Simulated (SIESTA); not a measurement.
SIESTA run on KRb3 (P1, 4 atoms in the cell): relaxation of cell and atoms.

Method of the run: GGA PBEsol, numerical atomic orbitals DZP, PseudoDojo PBEsol standard norm-conserving potentials (rewritten from UPF to PSML) (SIESTA 5.4.2).

```xyz
4
Lattice="7.1415 0.0000 0.0000 0.0000 7.1415 0.0000 0.0000 0.0000 7.1415" Properties=species:S:1:pos:R:3 pbc="T T T"
K     -0.0766     0.0254     0.0640
Rb     0.0757     3.5665     3.4658
Rb     3.5225    -0.0339     3.5681
Rb     3.6199     3.5835     0.0436
```

Reference input (self-consistent single point, DFT, GGA PBEsol, numerical atomic orbitals DZP, PseudoDojo PBEsol standard norm-conserving potentials (rewritten from UPF to PSML)): XC.functional = GGA; XC.authors = PBEsol; potentials = PseudoDojo PBEsol standard; PAO.BasisSize = DZP; PAO.EnergyShift = 0.005 Ry; MeshCutoff = 350 Ry; kgrid.MonkhorstPack = 3 3 3; OccupationFunction = FD; ElectronicTemperature = 0.05 eV; MaxSCFIterations = 150; SCF.Mixer.Method = Pulay; SCF.Mixer.Weight = 0.1. This run's input differs from it in these lines:

```diff
@@ -43,2 +43,7 @@
 Diag.ParallelOverK           true
+MD.TypeOfRun                 FIRE
+MD.Steps                     40
+MD.MaxForceTol               0.02 eV/Ang
+MD.VariableCell              true
+MD.MaxStressTol              0.05 GPa
 WriteForces                  true
```

The program printed (abridged):

```
        iscf     Eharris(eV)        E_KS(eV)     FreeEng(eV)     dDmax    Ef(eV) dHmax(eV)
   scf:    1    -3021.979366    -3022.217103    -3022.255857  0.539164 -2.724354  1.482607
   scf:    2    -3022.266879    -3022.242216    -3022.280961  0.014488 -2.735327  1.285669
   scf:    3    -3022.371915    -3022.315895    -3022.354597  0.086351 -2.809015  0.205072
   scf:    4    -3022.317259    -3022.316800    -3022.355515  0.009395 -2.818442  0.073420
   scf:    5    -3022.317142    -3022.316980    -3022.355696  0.002813 -2.816388  0.032965
   scf:    6    -3022.317048    -3022.317022    -3022.355737  0.003091 -2.815858  0.010723
   scf:    7    -3022.317031    -3022.317027    -3022.355742  0.000492 -2.816483  0.001181
   scf:    8    -3022.317028    -3022.317028    -3022.355742  0.000120 -2.816433  0.000529
   scf:    9    -3022.317028    -3022.317028    -3022.355742  0.000023 -2.816395  0.000081
SCF Convergence by DM+H criterion
max |DM_out - DM_in|         :     0.0000226529
max |H_out - H_in|      (eV) :     0.0000812159
SCF cycle converged after 9 iterations

Using DM_out to compute the final energy and forces

siesta: E_KS(eV) =            -3022.3170

siesta: E_KS - E_eggbox =     -3022.3170

siesta: Atomic forces (eV/Ang):
     1    0.026017   -0.007282   -0.041867
     2   -0.031107   -0.001454    0.060019
     3    0.019483    0.015994    0.024340
     4   -0.014411   -0.007433   -0.042435
   Tot   -0.000019   -0.000177    0.000058
   Max    0.060019
   Res    0.029363    sqrt( Sum f_i^2 / 3N )
   Max    0.060019    constrained

Stress tensor Voigt[x,y,z,yz,xz,xy] (kbar):        0.45        0.40        0.52       -0.02       -0.01       -0.01
(Free)E + p*V (eV/cell)    -3022.4592
   [... lines left out ...]
siesta: Pressure (static):         -0.45506737  kBar
siesta: Pressure (total):         -0.45506737  kBar
No target stress found, assuming hydrostatic MD.TargetPressure.
Target stress (kBar)
outcell: Cell volume (Ang**3)        :    359.5082
        iscf     Eharris(eV)        E_KS(eV)     FreeEng(eV)     dDmax    Ef(eV) dHmax(eV)
siesta: Pressure (static):         -0.13103338  kBar
siesta: Pressure (total):         -0.13103338  kBar
outcell: Cell volume (Ang**3)        :    359.5082
siesta: FreeEng =     -3022.363939
   [... lines left out ...]
siesta:     0.000084    0.000002   -0.000003
siesta:     0.000002    0.000068    0.000003
siesta:    -0.000003    0.000003    0.000094

siesta: Cell volume =        359.508203 Ang**3

siesta: Pressure (static):
siesta:                Solid            Molecule  Units
siesta:          -0.00000089         -0.00000141  Ry/Bohr**3
siesta:          -0.00008178         -0.00012963  eV/Ang**3
siesta:          -0.13103338         -0.20769636  kBar
```

The run met its thresholds, but these are loose for so soft a metal: the stress limit of 0.05 GPa is about as large as the stress at the start. The 3 × 3 × 3 k-mesh is also coarse for a metal, and its convergence was not tested. The final volume is therefore not fully settled, and the small departures from a cubic cell are left over from the random displacements of the start, not a real distortion.

Summary of the result:
- Free energy E − TS = -3022.3639 eV
- Fermi level (on the code's own zero) = -2.82 eV
- Pressure = -0.01 GPa
- Largest force (vector length) = 0.026 eV/Å
- Final cell = a = 7.111 Å, b = 7.114 Å, c = 7.107 Å, α = 89.98°, β = 89.98°, γ = 89.99°
- Final volume per atom = 89.88 Å³
- Relaxation steps = 11

The starting cell comes from a database of computed structures (which also holds hypothetical and non-ambient phases and stackings), without a prior relaxation at this level. Its atoms were displaced at random from the sites of space group no. 221. Values carry the incompleteness of an atom-centred basis.

Cost on one core of a shared machine: roughly 3 min.
